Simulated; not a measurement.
Subject: the energy of the reaction as written. Reaction: cell B → cell A. A negative value means that the right-hand side lies lower.

Cell A: a periodic stack of NiSi2 (Fm-3m) and Si (diamond) with two interfaces parallel to (111), composition Ni5Si26, 12.8 Å² in cross-section and 40.6 Å long, its in-plane vectors held at those of NiSi2; spin state with PBE: no moments, k-point mesh 7×7×1.
```yaml
crystal:
  lattice:
    - [3.84944, 0.00000, -0.00002]
    - [-1.92472, 3.33372, 0.00002]
    - [-1.92492, 1.11135, 40.55120]
  atoms:
    - { symbol: Si, position: [0.66053, 0.33947, 0.98159] }
    - { symbol: Ni, position: [0.00017, 0.99983, 0.00054] }
    - { symbol: Si, position: [0.34009, 0.65991, 0.02030] }
    - { symbol: Si, position: [0.01949, 0.98051, 0.05853] }
    - { symbol: Ni, position: [0.35935, 0.64065, 0.07812] }
    - { symbol: Si, position: [0.69944, 0.30056, 0.09836] }
    - { symbol: Si, position: [0.37882, 0.62118, 0.13647] }
    - { symbol: Ni, position: [0.71882, 0.28118, 0.15645] }
    - { symbol: Si, position: [0.05881, 0.94119, 0.17643] }
    - { symbol: Si, position: [0.73820, 0.26180, 0.21454] }
    - { symbol: Ni, position: [0.07828, 0.92172, 0.23479] }
    - { symbol: Si, position: [0.41815, 0.58185, 0.25437] }
    - { symbol: Si, position: [0.09754, 0.90246, 0.29260] }
    - { symbol: Ni, position: [0.43746, 0.56254, 0.31237] }
    - { symbol: Si, position: [0.77711, 0.22289, 0.33131] }
    - { symbol: Si, position: [0.45719, 0.54281, 0.37178] }
    - { symbol: Si, position: [0.13113, 0.86887, 0.39359] }
    - { symbol: Si, position: [0.15063, 0.84937, 0.45193] }
    - { symbol: Si, position: [0.82382, 0.17618, 0.47149] }
    - { symbol: Si, position: [0.84328, 0.15672, 0.52986] }
    - { symbol: Si, position: [0.51646, 0.48354, 0.54939] }
    - { symbol: Si, position: [0.53591, 0.46409, 0.60773] }
    - { symbol: Si, position: [0.20909, 0.79091, 0.62727] }
    - { symbol: Si, position: [0.22854, 0.77146, 0.68563] }
    - { symbol: Si, position: [0.90173, 0.09827, 0.70517] }
    - { symbol: Si, position: [0.92118, 0.07882, 0.76351] }
    - { symbol: Si, position: [0.59436, 0.40564, 0.78304] }
    - { symbol: Si, position: [0.61382, 0.38618, 0.84141] }
    - { symbol: Si, position: [0.28701, 0.71299, 0.86097] }
    - { symbol: Si, position: [0.30650, 0.69350, 0.91931] }
    - { symbol: Si, position: [0.98045, 0.01955, 0.94113] }
```

Cell B: a periodic stack of NiSi2 and Si with two interfaces parallel to (111) that are bonded differently from those of cell A, composition Ni5Si26, 3.16 g/cm³, strained in plane, with a, b and their angle held at those of Si (diamond, Fd-3m); spin state with PBE: no moments, k-point mesh 11×11×1.
```
CELL_PARAMETERS angstrom
      3.86787     0.00000    -0.00004
     -1.93393     3.34967     0.00004
      1.93355    -1.11634    41.56285
ATOMIC_POSITIONS crystal
  Si 0.67238 0.32762 0.98280
  Ni 0.99900 0.00100 0.00295
  Si 0.32762 0.67238 0.01711
  Si 0.98085 0.01915 0.05737
  Ni 0.30811 0.69189 0.07560
  Si 0.63542 0.36458 0.09370
  Si 0.28931 0.71069 0.13206
  Ni 0.61651 0.38349 0.15048
  Si 0.94370 0.05630 0.16891
  Si 0.59759 0.40241 0.20727
  Ni 0.92490 0.07510 0.22537
  Si 0.25216 0.74784 0.24360
  Si 0.90539 0.09461 0.28386
  Ni 0.23401 0.76599 0.29802
  Si 0.56063 0.43937 0.31817
  Si 0.54156 0.45844 0.37531
  Si 0.20197 0.79803 0.39406
  Si 0.18295 0.81705 0.45111
  Si 0.84330 0.15670 0.47005
  Si 0.82430 0.17570 0.52705
  Si 0.48465 0.51535 0.54602
  Si 0.46566 0.53434 0.60301
  Si 0.12600 0.87400 0.62199
  Si 0.10701 0.89299 0.67898
  Si 0.76735 0.23265 0.69796
  Si 0.74836 0.25164 0.75495
  Si 0.40871 0.59129 0.77392
  Si 0.38971 0.61029 0.83091
  Si 0.05006 0.94994 0.84986
  Si 0.03104 0.96896 0.90690
  Si 0.69145 0.30855 0.92566
```

Computed with an electronic-structure code (plane waves, PAW), the program's default PAW set, cutoff 420 eV, 500 eV for r2SCAN. The structures are at rest with PBE, within the held lattices; other levels are single points on them. Neutral cells; Fermi-Dirac smearing of at most 0.10 eV in the solids, energies taken to zero width. The lattices are those relaxed with PBE or held as stated, so at other levels the solids can be strained, which adds to the spread. Larger cells are relaxed from a start prepared with the learned potential CHGNet, on a coarser mesh till forces fall under 0.03 eV/Å, which some starts already meet. A dispersion term (D3(BJ), or D4 for r2SCAN) was computed beside these levels and is taken off wherever the name lacks it. The PAW files were made for PBE and serve at the other functionals too. Space groups of crystals are read within 0.01 Å. Nuclei at rest; no vibrational terms. Cells are local rest points, mostly with their start's symmetry. Values are for these cell sizes. The cells' k-point meshes differ in density, so the last digit is unsettled. Cell A has symmetry R-3m within 0.02 Å and got no random move, so less symmetric positions, which may lie lower, weren't tried. Cell B has symmetry R-3m within 0.02 Å and got no random move, so less symmetric positions, which may lie lower, weren't tried.

What value does PBE give?

0.71 eV, for cell B → cell A.

List the value at the remaining levels and say how far they part.


```
Functional  value (eV)  less PBE
----------  ----------  --------
r2SCAN            1.00      0.29
```

The levels shown span 0.29 eV, from PBE (0.71) to r2SCAN (1.00).

The program is a code for electronic structure.
